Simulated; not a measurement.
The parent structure is KTaO3 in the cubic perovskite structure (space group Pm-3m, No. 221).

```xyz
5
Lattice="4.0244 0.0000 0.0000 0.0000 4.0244 0.0000 0.0000 0.0000 4.0244" Properties=species:S:1:pos:R:3 pbc="T T T"
K      0.0000     0.0000     0.0000
Ta     2.0122     2.0122     2.0122
O      2.0122     0.0000     2.0122
O      0.0000     2.0122     2.0122
O      2.0122     2.0122     0.0000
```

Cartesian axes are those of the cell as printed.

Calculations: PBE, no spin-orbit coupling.

Strains are applied to the cell and any free atomic positions relax; under biaxial strain the out-of-plane vector relaxes too.

One change was made to it. Results:

```json
[
 {"quantity": "volume per atom", "base": "13.04 Å³", "after": "13.45 Å³"},
 {"quantity": "electron mass", "base": "–", "after": "0.50 mₑ along k, 0.38 mₑ across (at Γ)"},
 {"quantity": "energy relative to the base (free energy F)", "base": "0 meV/atom", "after": "+17 meV/atom"}
]
```

Task: What was done to the base?
A. biaxial strain +1.00 %, plane normal [111], relaxed out of plane
B. biaxial strain +2.00 %, plane normal [111], relaxed out of plane
C. biaxial strain +2.50 %, plane normal [111], relaxed out of plane
D. biaxial strain +0.50 %, plane normal [111], relaxed out of plane
E. biaxial strain +1.50 %, plane normal [111], relaxed out of plane

Result: C, biaxial strain +2.50 %, plane normal [111], relaxed out of plane. For comparison, the electron mass in the other runs: biaxial strain +2.00 %, plane normal [111], relaxed out of plane gives 0.49 mₑ out of plane, 0.38 mₑ in plane (at Γ); biaxial strain +1.00 %, plane normal [111], relaxed out of plane gives 0.48 mₑ out of plane, 0.38 mₑ in plane (at Γ); biaxial strain +1.50 %, plane normal [111], relaxed out of plane gives 0.49 mₑ out of plane, 0.38 mₑ in plane (at Γ); biaxial strain +0.50 %, plane normal [111], relaxed out of plane gives 0.49 mₑ out of plane, 0.38 mₑ in plane (at Γ).

With Ta present, leaving out spin-orbit coupling can change the band edges. The levels and masses belong to the bands next to the band gap. Effective masses come from finite differences of ±0.01 Å⁻¹. Along k means along the line from Γ to the band edge. Stability against distortions was not tested.
